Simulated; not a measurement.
Start of a relaxation of (AlAs)6/(InP)6 zinc blende (001) superlattice on Ge:

```
CELL_PARAMETERS angstrom
      4.07765     0.00000     0.00000
      0.00000     4.07765     0.00000
      0.00000     0.00000    35.36949
ATOMIC_POSITIONS crystal
  Al 0.00000 0.00000 0.00000
  As 0.50000 0.00000 0.04029
  Al 0.50000 0.50000 0.08057
  As 0.00000 0.50000 0.12086
  Al 0.00000 0.00000 0.16115
  As 0.50000 0.00000 0.20144
  Al 0.50000 0.50000 0.24172
  As 0.00000 0.50000 0.28201
  Al 0.00000 0.00000 0.32230
  As 0.50000 0.00000 0.36258
  Al 0.50000 0.50000 0.40287
  As 0.00000 0.50000 0.44316
  In 0.00000 0.00000 0.48482
  P  0.50000 0.00000 0.52787
  In 0.50000 0.50000 0.57092
  P  0.00000 0.50000 0.61396
  In 0.00000 0.00000 0.65701
  P  0.50000 0.00000 0.70006
  In 0.50000 0.50000 0.74310
  P  0.00000 0.50000 0.78615
  In 0.00000 0.00000 0.82919
  P  0.50000 0.00000 0.87224
  In 0.50000 0.50000 0.91529
  P  0.00000 0.50000 0.95833
```

The numbers are results of PBE (plane waves to 420 eV, PAW), not measurements. Scalar-relativistic, without spin–orbit coupling. Its k-point mesh 6×6×1, Fermi–Dirac width 0.01 eV.

Held fixed: cell quantities a, b, angles; free forces relaxed under 0.02 eV/Å.

Problem. What does it relax into, and how much energy is released?

Solution. The energy falls by 0.227 eV, and the end has space group Pmm2, which the start had and the run cannot lower.

```
CELL_PARAMETERS angstrom
      4.07765     0.00000     0.00000
      0.00000     4.07765     0.00000
      0.00000     0.00000    35.51247
ATOMIC_POSITIONS crystal
  Al 0.00000 0.00000 0.99911
  As 0.50000 0.00000 0.03906
  Al 0.50000 0.50000 0.07904
  As 0.00000 0.50000 0.11910
  Al 0.00000 0.00000 0.15913
  As 0.50000 0.00000 0.19916
  Al 0.50000 0.50000 0.23920
  As 0.00000 0.50000 0.27924
  Al 0.00000 0.00000 0.31929
  As 0.50000 0.00000 0.35935
  Al 0.50000 0.50000 0.39947
  As 0.00000 0.50000 0.43884
  In 0.00000 0.00000 0.48564
  P  0.50000 0.00000 0.52894
  In 0.50000 0.50000 0.57232
  P  0.00000 0.50000 0.61564
  In 0.00000 0.00000 0.65897
  P  0.50000 0.00000 0.70230
  In 0.50000 0.50000 0.74563
  P  0.00000 0.50000 0.78896
  In 0.00000 0.00000 0.83228
  P  0.50000 0.00000 0.87561
  In 0.50000 0.50000 0.91889
  P  0.00000 0.50000 0.96273
```
